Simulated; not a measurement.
# Sb: element substitutions

The parent structure is Sb in the A7 type structure (space group R-3m, No. 166; a = 4.3279 Å, c = 11.3443 Å (hexagonal axes); layered).

Each row replaces one element on all its sites; cell and atoms are relaxed.

Level of theory: r2SCAN+rVV10, no spin-orbit coupling.

```json
[
 {"case": "base", "shortest interatomic distance": "2.920 Å", "space group": "R-3m (No. 166)"},
 {"case": "Sb → Ga", "shortest interatomic distance": "2.687 Å", "space group": "R-3m (No. 166)"},
 {"case": "Sb → P", "shortest interatomic distance": "(withheld)", "space group": "R-3m (No. 166)"},
 {"case": "Sb → Cu", "shortest interatomic distance": "2.518 Å", "space group": "Fm-3m (No. 225)"}
]
```

### Question
Complete the table.

### Answer

- Sb → P, shortest interatomic distance: 2.301 Å

No phonon test of stability was made. For P in this form, whether it has been made was not checked. The final runs are not spin-polarised. Ga changed shape or symmetry markedly on relaxing and may have left the parent's structure type. This is not the structure that Ga has at room temperature and ambient pressure. This is not the structure that P has at room temperature and ambient pressure.
